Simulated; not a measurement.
Start of a relaxation of Sc-slab (4 atomic planes):

```
CELL_PARAMETERS angstrom
      3.27000     0.00000     0.00000
     -1.63500     2.83190     0.00000
      0.00000     0.00000    25.65000
ATOMIC_POSITIONS crystal
  Sc 0.33333 0.66667 0.35088
  Sc 0.66667 0.33333 0.45029
  Sc 0.33333 0.66667 0.54971
  Sc 0.66667 0.33333 0.64912
```

Calculation: PBE+D3(BJ) (plane waves to 420 eV, PAW). No spin–orbit coupling. Its k-point mesh 18×18×1, Fermi–Dirac width 0.05 eV.

Held fixed: cell quantities c, alpha, beta; free forces relaxed under 0.01 eV/Å.

Task: What does it relax into, and how much energy is released?

Result: The energy falls by 0.013 eV, and the end has space group P-3m1, which the start had and the run cannot lower.

```
CELL_PARAMETERS angstrom
      3.23818     0.00000     0.00000
     -1.61909     2.80435     0.00000
      0.00000     0.00000    25.65000
ATOMIC_POSITIONS crystal
  Sc 0.33333 0.66667 0.35145
  Sc 0.66667 0.33333 0.44959
  Sc 0.33333 0.66667 0.55041
  Sc 0.66667 0.33333 0.64855
```
